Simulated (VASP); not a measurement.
**K: transverse stress against strain**

K (bcc, Im-3m, 73.599 Å³/atom and stress up to 0.01 GPa in the relaxed cell, cube axes along x, y and z) under a strain ε along a cube axis (axis z), the other axes held. PBE in VASP (plane waves, PAW), 480 eV, 12×12×12 Γ-centred mesh, Methfessel-Paxton smearing 0.10 eV. Stress is positive for a compressed cell.

Here s stands for strain and y for stress xx.

| strain (%) | stress xx (GPa) |
|---|---|
| -1.50 | 0.06 |
| -1.00 | 0.04 |
| -0.50 | 0.02 |
| 0.00 | 0.00 |
| 0.50 | -0.02 |
| 1.00 | -0.04 |
| 1.50 | -0.06 |
| 3.00 | ? |

### Question
Using a straight line, estimate the missing y at s = 3.00 from the other rows, showing the fit.

### Answer
Means: s 0, y 0.000. About the means, the sum of products is -0.28000 and the sum of squares of s is 7.0000; the slope is their ratio. Least squares gives y = 0.000 - 0.0400·s. Residuals (row less fit): 0.000, 0.000, 0.000, 0.000, 0.000, 0.000, 0.000; standard error 0.000 (degrees of freedom: 5). The slope gives the elastic constant C12 = about 4.0 GPa. At the withheld row, y = 0.000 - 0.0400 × 3.0 = -0.120 GPa. The calculation gives -0.11 GPa, 0.010 GPa above the prediction (5.9 % of the range of y in the table). The row lies outside the fitted rows, so this is an extrapolation. The stresses are printed to 0.01 GPa, so rounding alone could account for this difference, and it is no evidence of curvature.

In a metal these values are sensitive to mesh and smearing; energies are taken to zero smearing, stresses follow the free energy. Rows are the converged runs of the series near zero and its far end, less any whose ions stayed unrelaxed beside relaxed ones; series whose fitted rows scatter by over a few per cent of the range, as at a crossing or softening among them, aren't shown in this form. Most that stay on the fit to the last digits aren't either.
